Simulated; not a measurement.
Amorphous hafnium silicate (Si24O50Hf)

Preparation: random packing, a CHGNet melt and quench, and a DFT relaxation. O atoms were pushed apart under 1.9 Å during the dynamics, to hinder bonds among them. The hot cell started wider than the set density and was brought back towards it in steps. It is the lowest in DFT energy of 2 quenches. It is a model cell: composition and starting density were chosen by hand, and all elements were melted together. No dispersion term was used.

Methods: PBE, scalar-relativistic without spin-orbit coupling; r2SCAN, scalar-relativistic without spin-orbit coupling; HSE06, scalar-relativistic without spin-orbit coupling. Geometry, pressure, stress and energy are those of the PBE run. Its sampling: a 2×2×2 Γ-centred mesh; Fermi-Dirac width 0.02 eV; no spin polarisation. Other functionals are single points at the zone centre (r2SCAN at 500 eV; exact exchange cut at the cell's faces), free to take moments where seeds were set. At PBE the levels at the filled edge of the gap are localised (band-tail or defect states).

| Quantity | Value |
|---|---|
| Number of atoms in the cell | 75 |
| Density (volume relaxed, without dispersion) | 2.49 g/cm³ |
| Volume per atom | 14.71 Å³ |
| Pressure on a 2×2×2 Γ-centred mesh | 0.04 GPa |
| Largest force and stress component on that mesh (the relaxation ran on the zone centre alone) | 0.02 eV/Å and 2.0 GPa |
| Energy relative to alpha cristobalite + HfSiO4 (I4_1/amd) (lowest mix at this level among the phases computed, not always the ambient ones) | 0.131 eV/atom |
| Level gap on a 2×2×2 Γ-centred mesh (PBE) | 4.98 eV |
| Level gap at the zone centre (PBE) | 5.03 eV |
| Level gap at the zone centre (r2SCAN) | 5.71 eV |
| Level gap at the zone centre (HSE06) | 6.85 eV |

Cut-offs for bonds: Si-Si 2.60 Å, Si-O 1.90 Å, Si-Hf 2.89 Å, O-O 1.58 Å, O-Hf 2.65 Å, Hf-Hf 3.34 Å. Two cations that share two anions don't count as bonded, nor two that share one unless they lie closer than Si-Si 2.38 Å, Si-Hf 2.81 Å, Hf-Hf 3.25 Å.

- Mean coordination of Si by anions = 4.00 (24 with 4)
- Mean coordination of O = 2.02 (49 with 2, 1 with 3)
- Mean coordination of Hf by anions = 5.00 (1 with 5)
- Mean Si-O bond = 1.641 Å (spread 0.022 Å, 96 counted)
- Mean O-Hf bond = 2.071 Å (spread 0.179 Å, 5 counted)

Its density started from a set value of 2.44 g/cm³. The simulated quench (nominally 480 K/ps over its main leg) is rapid and tends to freeze in more defects than a deposited or slowly cooled glass has. Values belong to this one cell and scatter from quench to quench. The volume was free in the relaxation, at fixed shape. Stress components on the final sampling reach 2.0 GPa.
